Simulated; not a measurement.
Element substitutions in Si

Base system: Si in the diamond structure (space group Fd-3m, No. 227; a = 5.4338 Å).

Each row replaces one element on all its sites; cell and atoms are relaxed.

Calculations: unnamed code, PBEsol, PAW, cutoff 420 eV, without spin-orbit coupling.

```csv
change,band gap,shortest interatomic distance,density
base,0.47 eV,2.353 Å,2.33 g/cm³
Si → Re,zero,___,14.13 g/cm³
Si → Mo,zero,___,7.22 g/cm³
Si → C,4.03 eV,___,3.55 g/cm³
```

**Question.** Complete the table.

**Answer.** 
- Si → Re, shortest interatomic distance: 2.422 Å
- Si → Mo, shortest interatomic distance: 2.429 Å
- Si → C, shortest interatomic distance: 1.539 Å

Stability against distortions was not tested. As relaxed here, Re and Mo are hypothetical phases, not in the database extracts checked. The final runs are not spin-polarised.
